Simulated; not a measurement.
**How far to go with shifted k-point meshes: KNbO₃ (Amm2, 5 atoms in the cell)**

```xyz
5
Lattice="4.0184 0.0000 0.0000 0.0000 2.8822 2.8924 0.0000 -2.8822 2.8924" Properties=species:S:1:pos:R:3 pbc="T T T"
K      2.0092     0.0000     3.0116
Nb     0.0000     0.0000     5.7828
O      0.0000     1.4546     1.6259
O      0.0000    -1.4546     1.6259
O      2.0092     0.0000     0.1984
```

Method: PBEsol, default PAW files made with PBE (plane waves).

Base settings: basis.ecutwfc = 30.9 Ry; kpoints.mp_grid.grid = 6 6 6; hamiltonian.xc = pbesol; hamiltonian.pseudopotentials = {kind: paw} (the program's default PAW files); scf.occupations.method = fixed.

In this ladder: kpoints.mp_grid.shift = 0.5 0.5 0.5.

Shifted meshes do not hold Γ, so a gap read on them misses any band edge there.

Only quantities that move along the ladder and can be compared are tabulated.

The count of work is k-points × plane waves × bands × iterations; it is no time. Core times come from one kind of shared machine, to one figure; runs under 30 s give none.

The starting cell comes from a database of computed structures (which also holds hypothetical and non-ambient phases and stackings), without a prior relaxation at this level. Its lattice was rescaled by up to half a per cent. One atom was moved a little off its site on purpose. In the base run, with a pressure of about -7 GPa the cell is away from its equilibrium volume at this level. The program's pressure includes its estimate of the finite-basis (Pulay) stress.

| kpoints.mp_grid.grid | free energy less the last step's (meV/atom) | pressure (GPa) | largest difference of a force vector from the last step's (eV/Å) | gap on the mesh (eV) | count of work / last | core time / last (rough) |
|---|---|---|---|---|---|---|
| 2 2 2 | -79.95 | -7.45 | 1.962 | 4.086 | 0.0025 | – |
| 3 3 3 | -9.39 | -7.04 | 0.502 | 2.728 | 0.0099 | – |
| 4 4 4 | -0.85 | -7.00 | 0.108 | 2.607 | 0.015 | – |
| 5 5 5 | 0.04 | -7.01 | 0.016 | 2.264 | 0.033 | – |
| 6 6 6 | 0.04 | -7.01 | 0.002 | 2.262 | 0.044 | – |
| 7 6 6 | 0.00 | -7.02 | 0.002 | 2.185 | 0.059 | – |
| 7 7 7 | 0.04 | -7.02 | 0.001 | 2.105 | 0.079 | – |
| 8 8 8 | 0.00 | -7.02 | 0.000 | 2.112 | 0.099 | – |
| 9 9 9 | 0.01 | -7.02 | 0.000 | 2.024 | 0.15 | – |
| 10 10 10 | 0.00 | -7.02 | 0.000 | 2.034 | 0.19 | – |
| 11 11 11 | 0.00 | -7.02 | 0.000 | 1.978 | 0.27 | – |
| 12 12 12 | 0.00 | -7.02 | 0.000 | 1.988 | 0.31 | – |
| 13 13 13 | 0.00 | -7.02 | 0.000 | 1.951 | 0.42 | 0.4 |
| 15 14 14 | 0.00 | -7.02 | 0.000 | 1.945 | 0.55 | 0.5 |
| 16 16 16 | 0.00 | -7.02 | 0.000 | 1.941 | 0.71 | 0.7 |
| 18 18 18 | 0.00 | -7.02 | 0.000 | 1.927 | 1.0 | 1 |

Coarsest kpoints.mp_grid.grid that holds the free energy within 1 meV/atom of the last step, with all finer ones: 4 4 4, at 0.015 of the last step's count of work; the step before is off by 9.4 meV/atom.

Coarsest kpoints.mp_grid.grid that holds the forces within 0.01 eV/Å of the last step, with all finer ones: 6 6 6, at 0.044 of the last step's count of work; the step before is off by 0.016 eV/Å.

Coarsest kpoints.mp_grid.grid that holds the pressure within 0.2 GPa of the last step, with all finer ones: 3 3 3, at 0.0099 of the last step's count of work; the step before is off by 0.43 GPa.

The gap on the mesh falls almost steadily, with rises of only about 0.01 eV, and is still falling at the last step, long after energy, forces and pressure have settled: finer meshes come closer to band edges that they do not hold.

Keys are those of the program.
